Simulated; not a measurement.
We look at the energy of one form of C over another. The value is E(A) − E(B), in meV per atom.

A: C (P6₂22), 3 atoms in the cell; this is a structure built by hand that this text hasn't matched to a measured one, k-point mesh 18×18×12 on the run's own vectors.
```yaml
crystal:
  lattice:
    - [2.60538, 0.00000, 0.00000]
    - [-1.30269, 2.25633, 0.00000]
    - [0.00000, 0.00000, 2.80033]
  atoms:
    - { symbol: C, position: [0.50000, 0.00000, 0.00000] }
    - { symbol: C, position: [0.00000, 0.50000, 0.66667] }
    - { symbol: C, position: [0.50000, 0.50000, 0.33333] }
```

B: C (diamond, Fd-3m), 2 atoms in the cell, k-point mesh 16×16×16 on the run's own vectors.
```xyz
2
Lattice="0.0000 1.7858 1.7858 1.7858 0.0000 1.7858 1.7858 1.7858 0.0000" Properties=species:S:1:pos:R:3 pbc="T T T"
C      0.8929     0.8929     0.8929
C      0.0000     0.0000     0.0000
```

All numbers come from an electronic-structure code, plane waves with PAW, the program's default PAW set, cutoff 420 eV, 500 eV for r2SCAN. The structures are at rest with PBE; other levels are single points on them. HSE06 runs on coarser k-point meshes, mended by the PBE difference between the two meshes. Neutral cells; Fermi-Dirac smearing of at most 0.05 eV in the solids, energies taken to zero width. The lattices are those relaxed with PBE, so at other levels the solids can be strained, which adds to the spread. A dispersion term (D3(BJ), or D4 for r2SCAN) was computed beside these levels and is taken off wherever the name lacks it. Nuclei at rest; no vibrational terms. No phonons were computed, so the higher form may be unstable once its symmetry is let go.

Problem. Predict the value from r2SCAN.

Solution. 1182 meV/atom for A less B, so C (diamond, Fd-3m) (B) lies lower.

Problem. What do the other levels give, and how wide is the spread?

Solution. 
```json
[
 {"Method": "HSE06", "value (meV/atom)": "1172", "less r2SCAN": "-10"}
]
```

The levels span 10 meV/atom, from HSE06 (1172) to r2SCAN (1182).
